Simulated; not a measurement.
The reference is SnSe₂ in the CdI2 type structure (space group P-3m1, No. 164; layered, stacked along the Cartesian z axis).

```xyz
3
Lattice="3.8403 0.0000 0.0000 -1.9201 3.3258 0.0000 0.0000 0.0000 6.0057" Properties=species:S:1:pos:R:3 pbc="T T T"
Sn     0.0000     0.0000     0.0000
Se     0.0000     2.2172     1.5935
Se     1.9201     1.1086     4.4122
```

Cartesian axes are those of the cell as printed.

Computed with PBE-D3(BJ), PAW, 420 eV (spin-orbit coupling left out). Band edges off the high-symmetry lines are located only to the nearest point of a Γ-centred 10 × 10 × 6 k-mesh.

For the base:

- Gap character = indirect, K–Γ (79 % along) → k = (0, 0.400, 1/3) in the run's primitive reciprocal basis
- Shortest interatomic distance = 2.730 Å

Now apply this change: compressive biaxial strain of 3.68 % in the plane normal to [001], as in epitaxy on a mismatched substrate; the out-of-plane cell vector and the atoms relax.

Problem. How does this affect the gap character, shortest interatomic distance and ratio −ε⊥/ε∥?

Solution. The gap character goes from indirect, K–Γ (79 % along) → k = (0, 0.400, 1/3) in the run's primitive reciprocal basis to indirect, a point off the high-symmetry lines, inside the Γ–M–L–A plane → L–M (17 % along); the shortest interatomic distance falls by 0.0379 Å, from 2.730 Å to 2.693 Å; the ratio −ε⊥/ε∥ amounts to 0.97.

No phonon test of stability was made.
